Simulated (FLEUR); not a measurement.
Short convergence ladders for GaP (R3m, 2 atoms in the cell)

```yaml
crystal:
  lattice:
    - [0.00000, 2.73318, 2.73318]
    - [2.73318, 0.00000, 2.73318]
    - [2.73318, 2.73318, 0.00000]
  atoms:
    - { symbol: Ga, position: [0.00528, 0.00528, 0.00528] }
    - { symbol: P, position: [0.25000, 0.25000, 0.25000] }
```

Base method: FLEUR with PBE, all-electron FLAPW (FLEUR), scalar-relativistic valence.

Base settings: Kmax = 4.1 1/bohr; GmaxXC = 16.4 1/bohr; xcFunctional = pbe; jspins = 1; l_soc = F; mode = hist; fermiSmearingEnergy = 0.00073499 Htr; mesh (inpgen div1-3) = 4 4 4; inpgen gamma flag = true; Gmax = 16.4 1/bohr.

Core times come from one kind of shared machine, to one figure; runs under 30 s give none.

**Shifted k-point meshes**

In this ladder: kpt_gamma = false.

Only quantities that move along the ladder and can be compared are tabulated.

| kpt_div | free energy less the last step's (meV/atom) | largest difference of a force vector from the last step's (eV/Å) |
|---|---|---|
| 2 2 2 | 55.14 | 0.612 |
| 4 4 4 | 0.37 | 0.032 |
| 6 6 6 | 0.05 | 0.000 |
| 8 8 8 | 0.03 | 0.001 |
| 10 10 10 | 0.02 | 0.000 |
| 12 12 12 | 0.00 | 0.000 |

Coarsest kpt_div that holds the free energy within 0.5 meV/atom of the last step, with all finer ones: 4 4 4; the step before is off by 55 meV/atom.

Coarsest kpt_div that holds the forces within 0.01 eV/Å of the last step, with all finer ones: 6 6 6; the step before is off by 0.032 eV/Å.

**The width of Fermi-Dirac smearing**

The mesh stays at the base's, so the ladder's end is converged at best in this setting alone.

Only quantities that move along the ladder and can be compared are tabulated.

```tsv
fermiSmearingEnergy	free energy less the last step's (meV/atom)	largest difference of a force vector from the last step's (eV/Å)	core time / last (rough)
0.0367493 Htr	-384.33	0.118	0.8
0.0183747 Htr	-42.33	0.050	0.9
0.00734986 Htr	-0.69	0.005	0.9
0.00367493 Htr	0.00	0.000	1
```

Widest fermiSmearingEnergy that holds the forces within 0.02 eV/Å of the last step, with all finer ones: 0.00734986 Htr; the step before is off by 0.050 eV/Å.

Widest fermiSmearingEnergy that holds the free energy within 2 meV/atom of the last step, with all finer ones: 0.00734986 Htr; the step before is off by 42 meV/atom.

On the base run: the starting cell has typed, rounded lattice constants, without a prior relaxation at this level. Its lattice was rescaled by up to half a per cent. One atom was moved a little off its site on purpose. Values depend on the basis (sphere radii, cutoffs, local orbitals), which need not be converged.
